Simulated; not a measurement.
(SrZrO3)1/(SrSnO3)5 cubic perovskite (001) superlattice on KTaO3 (SrZrO3 and SrSnO3 held in this type, which need not be the stable form; untilted and non-polar, as the cell's symmetry holds it, where a distortion can lie lower)

A (001) superlattice of 1 unit cells of SrZrO3 and 5 of SrSnO3 (both in the cubic perovskite type), in-plane lattice that of KTaO3; the cell holds Sr6O18Zr1Sn5 (SrZrO3 and SrSnO3 held in this type, which need not be the stable form; untilted and non-polar, as the cell's symmetry holds it, where a distortion can lie lower).

All values below come from PBE (plane waves to 420 eV, PAW). Scalar-relativistic, without spin–orbit coupling. Its k-point mesh 6×6×1, Fermi–Dirac width 0.01 eV.

The period comes out as 25.00 Å and the in-plane lattice vector is 4.025 Å. The strain of bulk SrZrO3 held on this lattice, in plane and along the normal is -3.53 %, then +1.87 % and the strain of bulk SrSnO3 held on this lattice, in plane and along the normal is -2.01 %, then +1.18 %. The PBE gap of the superlattice over the mesh and listed points off it comes out as 1.47 eV.

```xyz
30
Lattice="4.0246 0.0000 0.0000 0.0000 4.0246 0.0000 0.0000 0.0000 24.9980" Properties=species:S:1:pos:R:3 pbc="T T T"
Sr     0.0000     0.0000    -0.0043
O      2.0123     2.0123     0.0101
Zr     2.0123     2.0123     2.1255
O      2.0123     0.0000     2.1255
O      0.0000     2.0123     2.1255
Sr     0.0000     0.0000     4.2553
O      2.0123     2.0123     4.2409
Sn     2.0123     2.0123     6.3125
O      2.0123     0.0000     6.3089
O      0.0000     2.0123     6.3089
Sr     0.0000     0.0000     8.3930
O      2.0123     2.0123     8.3918
Sn     2.0123     2.0123    10.4692
O      2.0123     0.0000    10.4693
O      0.0000     2.0123    10.4693
Sr     0.0000     0.0000    12.5471
O      2.0123     2.0123    12.5469
Sn     2.0123     2.0123    14.6245
O      2.0123     0.0000    14.6245
O      0.0000     2.0123    14.6245
Sr     0.0000     0.0000    16.7019
O      2.0123     2.0123    16.7021
Sn     2.0123     2.0123    18.7799
O      2.0123     0.0000    18.7798
O      0.0000     2.0123    18.7798
Sr     0.0000     0.0000    20.8560
O      2.0123     2.0123    20.8572
Sn     2.0123     2.0123    22.9365
O      2.0123     0.0000    22.9402
O      0.0000     2.0123    22.9402
```
